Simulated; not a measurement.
1T (CdI2-type) TiBr2 (cell taken from a computed entry), treated with PBE-D3(BJ) (plane waves, PAW).

Settings: plane-wave cutoff 500 eV, spin-polarised start, scalar-relativistic PAW data made under PBE.

Computed at the level's own relaxed cell.

Estimate the equilibrium volume per atom, equilibrium lattice constant a and lattice parameter c that the calculation returns.


- equilibrium volume per atom = 22.66 Å³/atom
- equilibrium lattice constant a = 3.453 Å
- lattice parameter c = 6.583 Å

Note: the magnetic order was assumed, not searched for or taken from measurement; the relaxation could not lower the start's symmetry, so the cell can be a saddle point above a distorted one.

The computed numbers hold no vibrational or temperature effects.

The result took roughly 5 core-minutes.

The program is a first-principles code.
